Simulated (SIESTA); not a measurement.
Several settings converged on a (100) slab of NbC (cut from a parent of space group no. 225; 8 atoms in the cell)

```yaml
crystal:
  lattice:
    - [3.15129, 0.00000, 0.00000]
    - [-3.15129, 3.15129, 0.00000]
    - [0.00000, 0.00000, 20.68491]
  atoms:
    - { symbol: C, position: [0.00000, 0.00000, 0.33841] }
    - { symbol: C, position: [0.00000, 0.50000, 0.44614] }
    - { symbol: C, position: [0.00000, 0.00000, 0.55386] }
    - { symbol: C, position: [0.00000, 0.50000, 0.66159] }
    - { symbol: Nb, position: [0.00000, 0.00000, 0.44614] }
    - { symbol: Nb, position: [0.00000, 0.50000, 0.33841] }
    - { symbol: Nb, position: [0.00000, 0.00000, 0.66159] }
    - { symbol: Nb, position: [0.00000, 0.50000, 0.55386] }
```

Base method: GGA PBE, numerical atomic orbitals DZP, PseudoDojo PBE standard norm-conserving potentials (rewritten from UPF to PSML) (SIESTA 5.4.2).

Base settings: XC.functional = GGA; XC.authors = PBE; potentials = PseudoDojo PBE standard; PAO.BasisSize = DZP; PAO.EnergyShift = 0.01 Ry; MeshCutoff = 400 Ry; kgrid.MonkhorstPack = 7 7 1; OccupationFunction = FD; ElectronicTemperature = 0.1 eV; MaxSCFIterations = 150.

Core times come from one kind of shared machine, to one figure; runs under 30 s give none.

**The vacuum**

The mesh stays at the base's, so the ladder's end is converged at best in this setting alone.

Only quantities that move along the ladder and can be compared are tabulated; forces are left out, as grid noise moves with the cell.

```csv
vacuum between outermost atoms (Å),free energy less the last step's (meV/atom),core time / last (rough)
3.0,-102.51,0.9
4.0,-18.07,0.9
5.0,-9.47,0.8
6.0,-4.08,1
7.0,-0.37,0.9
8.0,0.02,0.9
10.0,0.02,1
12.0,0.01,1
14.0,0.04,0.9
17.0,0.01,0.8
20.0,0.05,0.8
25.0,0.02,2
30.0,0.00,1
```

Smallest vacuum between outermost atoms (Å) that holds the free energy within 5 meV/atom of the last step, with all finer ones: 6.0; the step before is off by 9.5 meV/atom.

**The k-point mesh**

Only quantities that move along the ladder and can be compared are tabulated.

```tsv
kgrid.MonkhorstPack	free energy less the last step's (meV/atom)	largest difference of a force vector from the last step's (eV/Å)	core time / last (rough)
3 3 1	106.94	0.641	0.3
4 4 1	33.52	0.315	0.3
5 5 1	-0.11	0.113	0.2
6 6 1	-0.35	0.031	0.4
7 7 1	-0.37	0.063	0.4
8 8 1	0.58	0.035	0.3
9 9 1	-0.24	0.030	0.3
11 11 1	-0.07	0.022	0.3
12 12 1	0.56	0.008	0.3
15 15 1	0.20	0.008	0.3
20 20 1	0.01	0.001	0.4
27 27 1	0.00	0.001	0.6
38 38 1	0.00	0.000	1
```

Coarsest kgrid.MonkhorstPack that holds the free energy within 1 meV/atom of the last step, with all finer ones: 5 5 1, at about 0.2 of the last step's time; the step before is off by 34 meV/atom.

Coarsest kgrid.MonkhorstPack that holds the forces within 0.01 eV/Å of the last step, with all finer ones: 12 12 1, at about 0.3 of the last step's time; the step before is off by 0.022 eV/Å.

On the base run: the starting cell has typed, rounded lattice constants, without a prior relaxation at this level. The slab is cut from that crystal, and its faces are unrelaxed. Its lattice was rescaled by up to half a per cent. Spin polarisation is off. Values carry the incompleteness of an atom-centred basis. In the base run, forces exceed 1 eV/Å.
